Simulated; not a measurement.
Step by step: formation energy of YAl7N8 (Cm) from the elements

This concerns the formation energy of YAl7N8 (Cm) from the elements. Reaction: Y (hcp) + 7 Al (fcc) + 4 N2 (gas) → YAl7N8 (Cm). Negative: the products are lower in energy. The value is per atom of the solid.

YAl7N8 (Cm), 32 atoms in the cell; this is a structure built by hand that this text hasn't matched to a measured one. Conventional cell: a = 11.097 Å, b = 6.452 Å, c = 10.267 Å, α = γ = 90.00°, β = 90.05°.

Setting: static, neutral cells (PAW) whose structures rest at the PBE level. The program runs with its PAW set soft_1. Other levels take these structures. The lattices are those relaxed with PBE, so at other levels the solids can be strained. Larger cells are relaxed from a start prepared with the learned potential CHGNet, on a coarser mesh till forces fall under 0.03 eV/Å, which some starts already meet. A dispersion term (D3(BJ), or D4 for r2SCAN) was computed beside these levels and is taken off wherever the name lacks it. Space groups of crystals are read within 0.01 Å.

Total energies of the cells in eV, at zero smearing width. They compare only within one column; the weights balance every element.

```json
[
 {"cell": "YAl7N8 (Cm)", "atoms": "32", "weight": "+1", "r2SCAN": "-21491.08853"},
 {"cell": "Y (hcp)", "atoms": "2", "weight": "−1", "r2SCAN": "-7719.45326"},
 {"cell": "Al (fcc)", "atoms": "1", "weight": "−14", "r2SCAN": "-540.40807"},
 {"cell": "N2 (gas)", "atoms": "2", "weight": "−8", "r2SCAN": "-769.62317"}
]
```

r2SCAN: (-21491.08853) − (-7719.45326) − 14 × (-540.40807) − 8 × (-769.62317) = -48.937 eV; dividing by 32 atoms gives -1.53 eV/atom.

What follows from the r2SCAN value: A formula unit of YAl7N8 has 16 atoms, so it forms with -1.5293 × 16 = -24.469 eV, or -2360.9 kJ/mol at 96.485 kJ/mol per eV.
